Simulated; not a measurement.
```yaml
crystal:
  lattice:
    - [26.00000, 0.00000, 0.00000]
    - [0.00000, 26.00000, 0.00000]
    - [0.00000, 0.00000, 4.14451]
  atoms:
    - { symbol: P, position: [0.81442, 0.50000, 0.09068] }
    - { symbol: P, position: [0.80371, 0.58140, 0.40941] }
    - { symbol: P, position: [0.72609, 0.56058, 0.56936] }
    - { symbol: P, position: [0.73407, 0.50000, 0.93057] }
    - { symbol: P, position: [0.77230, 0.65724, 0.09064] }
    - { symbol: P, position: [0.72235, 0.72235, 0.40944] }
    - { symbol: P, position: [0.66552, 0.66552, 0.56937] }
    - { symbol: P, position: [0.70271, 0.61704, 0.93057] }
    - { symbol: P, position: [0.65724, 0.77230, 0.09064] }
    - { symbol: P, position: [0.58140, 0.80371, 0.40941] }
    - { symbol: P, position: [0.56058, 0.72609, 0.56936] }
    - { symbol: P, position: [0.61704, 0.70271, 0.93057] }
    - { symbol: P, position: [0.50000, 0.81442, 0.09068] }
    - { symbol: P, position: [0.41860, 0.80371, 0.40941] }
    - { symbol: P, position: [0.43942, 0.72609, 0.56936] }
    - { symbol: P, position: [0.50000, 0.73407, 0.93057] }
    - { symbol: P, position: [0.34276, 0.77230, 0.09064] }
    - { symbol: P, position: [0.27765, 0.72235, 0.40944] }
    - { symbol: P, position: [0.33448, 0.66552, 0.56937] }
    - { symbol: P, position: [0.38296, 0.70271, 0.93057] }
    - { symbol: P, position: [0.22770, 0.65724, 0.09064] }
    - { symbol: P, position: [0.19629, 0.58140, 0.40941] }
    - { symbol: P, position: [0.27391, 0.56058, 0.56936] }
    - { symbol: P, position: [0.29729, 0.61704, 0.93057] }
    - { symbol: P, position: [0.18558, 0.50000, 0.09068] }
    - { symbol: P, position: [0.19629, 0.41860, 0.40941] }
    - { symbol: P, position: [0.27391, 0.43942, 0.56936] }
    - { symbol: P, position: [0.26593, 0.50000, 0.93057] }
    - { symbol: P, position: [0.22770, 0.34276, 0.09064] }
    - { symbol: P, position: [0.27765, 0.27765, 0.40944] }
    - { symbol: P, position: [0.33448, 0.33448, 0.56937] }
    - { symbol: P, position: [0.29729, 0.38296, 0.93057] }
    - { symbol: P, position: [0.34276, 0.22770, 0.09064] }
    - { symbol: P, position: [0.41860, 0.19629, 0.40941] }
    - { symbol: P, position: [0.43942, 0.27391, 0.56936] }
    - { symbol: P, position: [0.38296, 0.29729, 0.93057] }
    - { symbol: P, position: [0.50000, 0.18558, 0.09068] }
    - { symbol: P, position: [0.58140, 0.19629, 0.40941] }
    - { symbol: P, position: [0.56058, 0.27391, 0.56936] }
    - { symbol: P, position: [0.50000, 0.26593, 0.93057] }
    - { symbol: P, position: [0.65724, 0.22770, 0.09064] }
    - { symbol: P, position: [0.72235, 0.27765, 0.40944] }
    - { symbol: P, position: [0.66552, 0.33448, 0.56937] }
    - { symbol: P, position: [0.61704, 0.29729, 0.93057] }
    - { symbol: P, position: [0.77230, 0.34276, 0.09064] }
    - { symbol: P, position: [0.80371, 0.41860, 0.40941] }
    - { symbol: P, position: [0.72609, 0.43942, 0.56936] }
    - { symbol: P, position: [0.70271, 0.38296, 0.93057] }
```

Computed with PBE (plane waves to 420 eV, PAW). Mesh 1×1×8. No spin polarisation. One-dimensional cell, tube axes 26 Å apart. A hypothetical model, rolled from the flat black phosphorus sheet. Only distortions within the start's symmetry and period were free. The bonds around the outside of the tube are much longer than those around the inside.

### Question
Tabulate the two highest filled and two lowest empty levels along the axis, from the valence top.

### Answer
```tsv
k (2π/c)	v2 (eV)	v1 (eV)	c1 (eV)	c2 (eV)
0.000	-0.29	-0.29	0.66	0.81
0.042	-0.29	-0.29	0.66	0.79
0.083	-0.31	-0.31	0.66	0.74
0.125	-0.30	-0.30	0.64	0.67
0.167	-0.28	-0.28	0.56	0.56
0.208	-0.24	-0.24	0.44	0.44
0.250	-0.19	-0.13	0.29	0.33
0.292	-0.17	0.00	0.09	0.26
0.333	-0.22	-0.17	0.19	0.28
0.375	-0.34	-0.34	0.35	0.35
0.417	-0.47	-0.47	0.42	0.42
0.458	-0.60	-0.60	0.48	0.48
0.500	-0.66	-0.66	0.50	0.50
```
